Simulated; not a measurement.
# The (110) surface of rock-salt NaCl in its 1x1 cell (cut with top plane Cl + Na, bottom plane Cl + Na), outermost plane spacing 2.01 Å in the ideal cut

These are PBE (plane waves to 420 eV, PAW) values and carry that method's errors.

Slab: 14 atoms, Cl7Na7, 12.1 Å thick at the start; k 6x5x1, smearing 0.025 eV, dipole-corrected; all atoms relaxed; held to the start's symmetry, so lower structures may exist; no spin, no spin-orbit, no U.

```yaml
surface energy (mean of both faces): 0.32 J/m^2
surface_energy_before_relaxation: 0.35 J/m²
ionisation potential (bulk valence edge below the top vacuum level): 6.84 eV
electron affinity (the ionisation potential less the bulk band gap): 1.85 eV
energy_released_by_relaxation: 0.090 eV
cost: roughly 2.2 core-minutes
```
